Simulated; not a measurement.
This concerns the formation energy of RbPH3 (cubic perovskite, Pm-3m) from the elements. Reaction: P (black phosphorus) + Rb (bcc) + 3/2 H2 (gas) → RbPH3 (cubic perovskite). The sign is products less reactants. The value is per atom of the solid.

RbPH3 (cubic perovskite, Pm-3m), 5 atoms in the cell; this is a structure built by hand that this text hasn't matched to a measured one, k-point mesh 10×10×10 on the run's own vectors.
```yaml
crystal:
  lattice:
    - [3.84454, 0.00000, 0.00000]
    - [0.00000, 3.84454, 0.00000]
    - [0.00000, 0.00000, 3.84454]
  atoms:
    - { symbol: Rb, position: [0.00000, 0.00000, 0.00000] }
    - { symbol: P, position: [0.50000, 0.50000, 0.50000] }
    - { symbol: H, position: [0.50000, 0.50000, 0.00000] }
    - { symbol: H, position: [0.50000, 0.00000, 0.50000] }
    - { symbol: H, position: [0.00000, 0.50000, 0.50000] }
```

P (black phosphorus, Cmce), 4 atoms in the cell, k-point mesh 10×8×10 on the run's own vectors. Conventional cell: a = 3.323 Å, b = 10.194 Å, c = 4.161 Å, α = β = γ = 90.00°.

Rb (bcc, Im-3m), 1 atom in the cell, k-point mesh 16×16×16 on the run's own vectors. Conventional cell: a = b = c = 5.585 Å, α = β = γ = 90.00°.

An isolated H2 molecule (singlet) in a box of 11 × 11 × 13 Å.

Plane-wave PAW calculations with the program, its default PAW set, cutoff 420 eV, 500 eV for r2SCAN. The structures are at rest with PBE+D3(BJ); other levels are single points on them. Neutral cells; Fermi-Dirac smearing of at most 0.10 eV in the solids, energies taken to zero width. The lattices are those relaxed with PBE+D3(BJ), so at other levels the solids can be strained, which adds to the spread. A dispersion term (D3(BJ), or D4 for r2SCAN) was computed beside these levels and is taken off wherever the name lacks it. Static lattices, no vibrational contributions. Cells are local rest points, mostly with their start's symmetry.

Give the value at the level r2SCAN.

0.13 eV/atom, for P (black phosphorus) + Rb (bcc) + 3/2 H2 (gas) → RbPH3 (cubic perovskite).

How does the value move with the functional?


```tsv
Functional	value (eV/atom)	less r2SCAN
PBE+D3(BJ)	0.10	-0.03
r2SCAN+D4	0.11	-0.02
```

The levels span 0.03 eV/atom, from PBE+D3(BJ) (0.10) to r2SCAN (0.13).
